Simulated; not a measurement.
Start of a relaxation of hcp Ti (0 0 1) on hexagonal (lonsdaleite) Si (0 0 1) (film strained to the substrate, started from cuts of the bulks and a machine-learned relaxation), prepared with a machine-learned potential:

```yaml
crystal:
  lattice:
    - [7.70301, 0.00000, -0.01017]
    - [3.85150, 6.67100, -0.00322]
    - [-0.36146, 0.56463, 28.61243]
  atoms:
    - { symbol: Si, position: [0.17832, 0.15062, 0.13425] }
    - { symbol: Si, position: [0.67880, 0.14884, 0.13828] }
    - { symbol: Si, position: [0.17968, 0.64752, 0.13494] }
    - { symbol: Si, position: [0.67412, 0.65084, 0.13537] }
    - { symbol: Si, position: [0.34892, 0.31470, 0.10681] }
    - { symbol: Si, position: [0.83879, 0.31963, 0.10829] }
    - { symbol: Si, position: [0.33633, 0.82101, 0.10650] }
    - { symbol: Si, position: [0.84069, 0.81805, 0.10917] }
    - { symbol: Si, position: [0.48690, 0.24360, 0.03086] }
    - { symbol: Si, position: [0.77867, 0.31299, 0.02749] }
    - { symbol: Si, position: [0.22562, 0.87783, 0.02833] }
    - { symbol: Si, position: [0.78167, 0.87752, 0.02814] }
    - { symbol: Si, position: [0.18590, 0.14354, 0.21828] }
    - { symbol: Si, position: [0.68649, 0.14268, 0.22015] }
    - { symbol: Si, position: [0.18643, 0.64254, 0.21864] }
    - { symbol: Si, position: [0.68470, 0.64348, 0.21863] }
    - { symbol: Si, position: [0.19926, 0.13134, 0.35702] }
    - { symbol: Si, position: [0.69970, 0.13071, 0.35714] }
    - { symbol: Si, position: [0.19925, 0.63128, 0.35710] }
    - { symbol: Si, position: [0.69958, 0.63131, 0.35713] }
    - { symbol: Si, position: [0.36321, 0.30030, 0.32946] }
    - { symbol: Si, position: [0.86330, 0.30053, 0.32949] }
    - { symbol: Si, position: [0.36325, 0.80032, 0.32930] }
    - { symbol: Si, position: [0.86358, 0.79992, 0.32945] }
    - { symbol: Si, position: [0.35475, 0.30743, 0.24680] }
    - { symbol: Si, position: [0.85582, 0.30793, 0.24682] }
    - { symbol: Si, position: [0.35440, 0.80817, 0.24649] }
    - { symbol: Si, position: [0.85575, 0.80622, 0.24679] }
    - { symbol: Si, position: [0.20748, 0.12401, 0.43964] }
    - { symbol: Si, position: [0.70856, 0.12248, 0.43998] }
    - { symbol: Si, position: [0.20740, 0.62399, 0.43981] }
    - { symbol: Si, position: [0.70876, 0.62392, 0.43991] }
    - { symbol: Si, position: [0.21926, 0.11194, 0.57764] }
    - { symbol: Si, position: [0.72004, 0.11105, 0.57875] }
    - { symbol: Si, position: [0.23636, 0.60395, 0.58107] }
    - { symbol: Si, position: [0.71997, 0.61082, 0.57901] }
    - { symbol: Si, position: [0.38476, 0.28012, 0.54958] }
    - { symbol: Si, position: [0.88464, 0.27994, 0.55034] }
    - { symbol: Si, position: [0.38590, 0.78100, 0.54955] }
    - { symbol: Si, position: [0.89363, 0.77531, 0.55470] }
    - { symbol: Si, position: [0.37722, 0.28797, 0.46717] }
    - { symbol: Si, position: [0.87669, 0.28795, 0.46749] }
    - { symbol: Si, position: [0.37735, 0.78802, 0.46717] }
    - { symbol: Si, position: [0.87891, 0.78692, 0.46909] }
    - { symbol: Si, position: [0.17207, 0.12460, 0.65886] }
    - { symbol: Si, position: [0.65947, 0.15551, 0.65948] }
    - { symbol: Si, position: [0.38907, 0.52176, 0.65728] }
    - { symbol: Si, position: [0.66667, 0.61149, 0.65987] }
    - { symbol: Ti, position: [0.73872, 0.83702, 0.71503] }
    - { symbol: Ti, position: [0.37780, 0.83055, 0.71576] }
    - { symbol: Ti, position: [0.61598, 0.41494, 0.72863] }
    - { symbol: Ti, position: [0.16187, 0.63011, 0.72597] }
    - { symbol: Ti, position: [0.38929, 0.20936, 0.71620] }
    - { symbol: Ti, position: [0.97504, 0.40488, 0.71692] }
    - { symbol: Ti, position: [0.95518, 0.04423, 0.71620] }
    - { symbol: Ti, position: [0.51783, 0.93663, 0.80233] }
    - { symbol: Ti, position: [0.10183, 0.09714, 0.79538] }
    - { symbol: Ti, position: [0.37474, 0.66295, 0.80582] }
    - { symbol: Ti, position: [0.94636, 0.79490, 0.80281] }
    - { symbol: Ti, position: [0.23740, 0.37695, 0.80160] }
    - { symbol: Ti, position: [0.79484, 0.52374, 0.80174] }
    - { symbol: Ti, position: [0.67305, 0.19888, 0.80268] }
    - { symbol: Ti, position: [0.77016, 0.76081, 0.89243] }
    - { symbol: Ti, position: [0.34727, 0.86685, 0.89758] }
    - { symbol: Ti, position: [0.64802, 0.44906, 0.89276] }
    - { symbol: Ti, position: [0.22143, 0.58705, 0.88444] }
    - { symbol: Ti, position: [0.46525, 0.16141, 0.88343] }
    - { symbol: Ti, position: [0.04701, 0.33566, 0.88215] }
    - { symbol: Ti, position: [0.93235, 0.02412, 0.87816] }
    - { symbol: Ti, position: [0.47204, 0.94863, 0.98017] }
    - { symbol: Ti, position: [0.05032, 0.14397, 0.96398] }
    - { symbol: Ti, position: [0.45720, 0.56731, 0.98019] }
    - { symbol: Ti, position: [0.04373, 0.78025, 0.96486] }
    - { symbol: Ti, position: [0.24216, 0.36493, 0.96159] }
    - { symbol: Ti, position: [0.82319, 0.56864, 0.97602] }
    - { symbol: Ti, position: [0.69237, 0.14499, 0.95743] }
```

Calculation: PBE (plane waves to 420 eV, PAW). Scalar-relativistic, without spin–orbit coupling; the runs are not spin-polarised. Its k-point mesh 4×4×1, Fermi–Dirac width 0.05 eV.

Held fixed: cell quantities a, b, gamma; free forces relaxed under 0.04 eV/Å.

Task: What does it relax into, and how much energy is released?

Result: The energy falls by 2.348 eV, and the end has space group P1.

```yaml
crystal:
  lattice:
    - [7.70290, 0.00003, -0.04226]
    - [3.85148, 6.67101, -0.00927]
    - [-0.48020, 0.60740, 28.97327]
  atoms:
    - { symbol: Si, position: [0.17918, 0.15178, 0.13334] }
    - { symbol: Si, position: [0.68287, 0.14578, 0.14146] }
    - { symbol: Si, position: [0.18573, 0.64833, 0.13342] }
    - { symbol: Si, position: [0.68854, 0.64971, 0.14216] }
    - { symbol: Si, position: [0.35518, 0.31272, 0.10836] }
    - { symbol: Si, position: [0.83023, 0.32580, 0.11193] }
    - { symbol: Si, position: [0.36028, 0.81370, 0.11051] }
    - { symbol: Si, position: [0.84089, 0.82206, 0.10981] }
    - { symbol: Si, position: [0.43091, 0.27546, 0.02910] }
    - { symbol: Si, position: [0.69467, 0.38000, 0.03547] }
    - { symbol: Si, position: [0.45913, 0.77927, 0.03335] }
    - { symbol: Si, position: [0.75033, 0.86699, 0.03029] }
    - { symbol: Si, position: [0.19376, 0.14095, 0.21737] }
    - { symbol: Si, position: [0.69569, 0.13785, 0.22249] }
    - { symbol: Si, position: [0.19657, 0.63956, 0.21738] }
    - { symbol: Si, position: [0.69769, 0.63952, 0.22299] }
    - { symbol: Si, position: [0.21347, 0.12681, 0.35747] }
    - { symbol: Si, position: [0.71541, 0.12553, 0.35784] }
    - { symbol: Si, position: [0.21345, 0.62648, 0.35730] }
    - { symbol: Si, position: [0.71544, 0.62519, 0.35779] }
    - { symbol: Si, position: [0.37645, 0.29587, 0.32970] }
    - { symbol: Si, position: [0.87830, 0.29465, 0.33006] }
    - { symbol: Si, position: [0.37636, 0.79625, 0.32974] }
    - { symbol: Si, position: [0.87840, 0.79493, 0.33024] }
    - { symbol: Si, position: [0.36263, 0.30492, 0.24706] }
    - { symbol: Si, position: [0.86828, 0.30153, 0.24816] }
    - { symbol: Si, position: [0.36341, 0.80571, 0.24702] }
    - { symbol: Si, position: [0.87104, 0.80132, 0.24847] }
    - { symbol: Si, position: [0.22350, 0.11996, 0.43938] }
    - { symbol: Si, position: [0.72926, 0.11643, 0.44047] }
    - { symbol: Si, position: [0.22086, 0.62007, 0.43907] }
    - { symbol: Si, position: [0.72836, 0.61574, 0.44050] }
    - { symbol: Si, position: [0.26151, 0.09595, 0.57557] }
    - { symbol: Si, position: [0.73685, 0.10838, 0.57906] }
    - { symbol: Si, position: [0.25107, 0.59930, 0.57774] }
    - { symbol: Si, position: [0.73139, 0.60783, 0.57700] }
    - { symbol: Si, position: [0.40905, 0.27568, 0.54603] }
    - { symbol: Si, position: [0.91258, 0.26971, 0.55418] }
    - { symbol: Si, position: [0.40314, 0.77195, 0.54537] }
    - { symbol: Si, position: [0.90626, 0.77283, 0.55405] }
    - { symbol: Si, position: [0.39620, 0.28356, 0.46503] }
    - { symbol: Si, position: [0.89800, 0.28056, 0.47015] }
    - { symbol: Si, position: [0.39413, 0.78197, 0.46454] }
    - { symbol: Si, position: [0.89532, 0.78175, 0.47012] }
    - { symbol: Si, position: [0.39598, 0.04185, 0.65214] }
    - { symbol: Si, position: [0.66156, 0.14455, 0.65833] }
    - { symbol: Si, position: [0.34173, 0.55438, 0.65729] }
    - { symbol: Si, position: [0.63129, 0.64225, 0.65409] }
    - { symbol: Ti, position: [0.71166, 0.79459, 0.72483] }
    - { symbol: Ti, position: [0.31182, 0.88119, 0.71911] }
    - { symbol: Ti, position: [0.60573, 0.45135, 0.72258] }
    - { symbol: Ti, position: [0.12605, 0.63381, 0.72852] }
    - { symbol: Ti, position: [0.41337, 0.22813, 0.72289] }
    - { symbol: Ti, position: [0.00571, 0.34565, 0.71472] }
    - { symbol: Ti, position: [0.88060, 0.04822, 0.73166] }
    - { symbol: Ti, position: [0.49386, 0.95280, 0.80272] }
    - { symbol: Ti, position: [0.07629, 0.09791, 0.80101] }
    - { symbol: Ti, position: [0.35583, 0.66610, 0.79973] }
    - { symbol: Ti, position: [0.91500, 0.81202, 0.80659] }
    - { symbol: Ti, position: [0.19927, 0.37775, 0.80204] }
    - { symbol: Ti, position: [0.78915, 0.51509, 0.79942] }
    - { symbol: Ti, position: [0.62848, 0.24027, 0.80365] }
    - { symbol: Ti, position: [0.73723, 0.75347, 0.88777] }
    - { symbol: Ti, position: [0.30445, 0.90559, 0.88809] }
    - { symbol: Ti, position: [0.59933, 0.46702, 0.88469] }
    - { symbol: Ti, position: [0.17759, 0.60854, 0.88090] }
    - { symbol: Ti, position: [0.46577, 0.17940, 0.88391] }
    - { symbol: Ti, position: [0.01620, 0.32194, 0.88664] }
    - { symbol: Ti, position: [0.89441, 0.04175, 0.88555] }
    - { symbol: Ti, position: [0.48784, 0.96867, 0.96501] }
    - { symbol: Ti, position: [0.08883, 0.07245, 0.97290] }
    - { symbol: Ti, position: [0.38197, 0.62515, 0.96256] }
    - { symbol: Ti, position: [0.96635, 0.78591, 0.95901] }
    - { symbol: Ti, position: [0.21315, 0.37108, 0.95564] }
    - { symbol: Ti, position: [0.78153, 0.53837, 0.96850] }
    - { symbol: Ti, position: [0.68069, 0.19197, 0.96475] }
```
